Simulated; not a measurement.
## A computed series for ZnCu2SnSe4: pressure series

Consider ZnCu2SnSe4 (space group I-42m, No. 121; a = 5.7642 Å, c = 11.5213 Å).

Cell and atoms are relaxed at each pressure.

Levels (PAW, earlier PAW set): PBE (420 eV, no SOC); r2SCAN (500 eV, spin-orbit coupling left out).

The base cell above is that of PBE; each level relaxes its own structures.

```tsv
case	lattice parameter a, PBE	lattice parameter a, r2SCAN
pressure 3 GPa	5.673 Å	5.609 Å
pressure 7 GPa	5.577 Å	5.523 Å
pressure 15 GPa	5.435 Å	5.392 Å
pressure 30 GPa	5.253 Å	5.221 Å
```

PBE lies above r2SCAN in every row, by 0.032 Å to 0.063 Å. They put the cases in the same order.

Load acts through the strain it causes; cell and atoms are relaxed under it. Stability against distortions was not tested. No other phases were tried under pressure. The final runs are not spin-polarised.
